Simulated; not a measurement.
# Effect of pressure 0.7 GPa on SnSe2

Base system: SnSe2 in the CdI2 type structure (space group P-3m1, No. 164; a = 3.7936 Å, c = 5.7438 Å; layered, stacked along the Cartesian z axis).

Now apply this change: cell and atoms relaxed at a pressure of 0.7 GPa.

Level of theory: DFT with PBEsol-D3(BJ), PAW potentials and a 420 eV plane-wave cutoff, no spin-orbit coupling. Settings: 10×10×6 k-points, 0.05 eV Fermi–Dirac smearing.

The volume per atom shrinks by 0.38 Å³, from 23.86 Å³ to 23.48 Å³ and the density rises by 0.105 g/cm³, from 6.42 g/cm³ to 6.52 g/cm³. The lattice parameter a drops by 0.015 bohr to 7.154 bohr and the c/a ratio drops by 0.015 (1.514 → 1.499). The enthalpy H = E + PV relative to the base's energy comes out as +0.10 eV/atom and the band gap stays zero.

Final structure:

```
SnSe2
1.0
    3.78594     0.00000     0.00000
   -1.89297     3.27872     0.00000
    0.00000     0.00000     5.67416
Sn Se
1 2
Direct
  0.00000   0.00000   0.00000
  0.33333   0.66667   0.27933
  0.66667   0.33333   0.72067
```

A case with no gap was solved on a k-mesh chosen for an insulator, which is coarse for it. Load acts through the strain it causes; cell and atoms are relaxed under it. Whether these cells are dynamically stable was not tested. The final runs are not spin-polarised. Gaps under 0.05 eV, about the width of the smearing, are given as zero. A zero or small gap of SnSe2 can be the functional's error rather than a property of the material.
